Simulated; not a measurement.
Consider SnS2 in the CdI2 type structure (space group P-3m1, No. 164; a = 3.669 Å, c = 5.806 Å; layered, stacked along the Cartesian z axis). Axes: x lies along a and z along c of the hexagonal cell.

All numbers come from PBE-D3(BJ) (PAW; 420 eV plane waves; without spin-orbit coupling).

Strains are applied to the cell and any free atomic positions relax; under biaxial strain the out-of-plane vector relaxes too; under stress the whole cell relaxes.

One change was made to it. Results:

| quantity | base | after |
|---|---|---|
| smallest direct gap | 1.70 eV | 1.86 eV |
| band gap | 1.27 eV | 1.23 eV |
| shortest interatomic distance | 4.882 bohr | 4.843 bohr |

Problem. Which change produced these results?
(A) uniaxial strain ε_yy = −1.62 %
(B) uniaxial stress, 8 GPa tension along x
(C) biaxial strain +2.30 %, plane normal [001], relaxed out of plane
(D) biaxial strain −3.59 %, plane normal [001], relaxed out of plane

Solution. A, uniaxial strain ε_yy = −1.62 %. For comparison, the band gap in the other runs: biaxial strain +2.30 %, plane normal [001], relaxed out of plane gives 0.99 eV; uniaxial stress, 8 GPa tension along x gives 0.34 eV; biaxial strain −3.59 %, plane normal [001], relaxed out of plane gives 1.33 eV.

Stability under load was not tested beyond the relaxation.
